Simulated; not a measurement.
Take InSb in the zinc blende structure (space group F-43m, No. 216; a = 6.556 Å) as the base. Axes: x, y, z lie along the cube axes.

Modification: uniaxial stress, 1 GPa compression along x; all other stress components relax to zero.

Levels (PAW): r2SCAN (500 eV, scalar-relativistic without spin-orbit coupling); HSE06 (420 eV, no spin-orbit coupling).

The geometry is relaxed with r2SCAN.

- r2SCAN band gap = zero

Task: How does going to HSE06 change the band gap?

Result: The band gap goes from zero to 0.19 eV.

Single points use the geometry relaxed with r2SCAN. HSE06 gaps are upper bounds (no full band path). Spin-orbit coupling, missing from the scalar runs, can matter with Sb. Load acts through the strain it causes; cell and atoms are relaxed under it. Beyond what the load breaks, stability against distortions was not tested. The final runs are not spin-polarised. Gaps under 0.05 eV, about the width of the smearing, are given as zero. A zero or small gap of InSb can be the functional's error rather than a property of the material.
